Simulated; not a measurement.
**A computed series for hypothetical P-62m Y3Si5: response to strain**

The parent structure is Y3Si5 (space group P-62m, No. 189; a hypothetical phase, not in the database extracts checked).

```xyz
8
Lattice="6.5018 0.0000 0.0000 -3.2509 5.6307 0.0000 0.0000 0.0000 4.1508" Properties=species:S:1:pos:R:3 pbc="T T T"
Y     -2.0989     3.6353     0.0000
Y      4.1977     0.0000     0.0000
Y      1.1520     1.9954     0.0000
Si     3.2509     1.8769     2.0754
Si     0.0000     3.7538     2.0754
Si    -0.8571     1.4845     2.0754
Si     1.7142     0.0000     2.0754
Si     2.3938     4.1462     2.0754
```

Cartesian axes are those of the cell as printed.

Strains are applied to the cell and any free atomic positions relax; under biaxial strain the out-of-plane vector relaxes too.

Computed with PBEsol/PAW, scalar-relativistic without spin-orbit coupling.

Notes on the quantities. pressure: mean of the normal stresses, compression positive; energy relative to the base: free energy F.

| change | pressure | energy relative to the base | largest internal atomic displacement | shortest interatomic distance |
|---|---|---|---|---|
| base | 0.0 GPa | 0 meV/atom | – | 2.426 Å |
| biaxial strain −0.32 %, plane normal [001], relaxed out of plane | 0.3 GPa | – | – | 2.424 Å |
| isotropic strain −2.38 % | 7.7 GPa | +30 meV/atom | 0.050 Å | 2.400 Å |
| isotropic strain +3.17 % | -6.7 GPa | +42 meV/atom | … | 2.443 Å |
| isotropic strain +3.58 % | -7.3 GPa | +53 meV/atom | … | 2.444 Å |

Question: Complete the table.

Answer: 
- isotropic strain +3.17 %, largest internal atomic displacement: 0.097 Å
- isotropic strain +3.58 %, largest internal atomic displacement: 0.111 Å

Without a gap, meshes like the base's 8×8×11 leave anisotropic stresses uncertain by several tenths of a GPa, and small strain energies with them. No phonon test of stability was made. All final runs are without spin polarisation. An odd electron count without spin: Y3Si5.
